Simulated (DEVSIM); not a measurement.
Device: TaN/Ta2O5/p-Ge capacitor, at 300 K.

Layer 1 from the left is Ta2O5, thickness (nm) 10.0. Layer 2 from the left is Ge, thickness (nm) 19000, Na (cm⁻³) 1e15.

Metal gate on the left, work function 4.4 eV. Fixed charge at the semiconductor interface 1e12 cm⁻² (in units of +e); no interface traps.

Constants are typed, rounded textbook-type inputs, not results; the design itself was drawn at random and stands for no fabricated device. Values at 300 K.

Ta2O5: gap (eV) 4.4, affinity (eV) 3.3, permittivity 24. Ge: gap (eV) 0.664, affinity (eV) 4, permittivity 16, Nc (cm⁻³) 1.04e19, Nv (cm⁻³) 6e18.

Model (solved in DEVSIM): 1D Poisson equation in equilibrium, Boltzmann statistics, complete ionisation; no quantum confinement or tunnelling. Metal contacts follow the ideal Schottky-Mott rule: no Fermi-level pinning, no interface dipoles.

Q: What does the simulation give for the threshold voltage (band bending 2φF), the minimum of the low-frequency capacitance?

A: threshold voltage (band bending 2φF) 0.09 V; minimum of the low-frequency capacitance 0.0341 μF/cm².
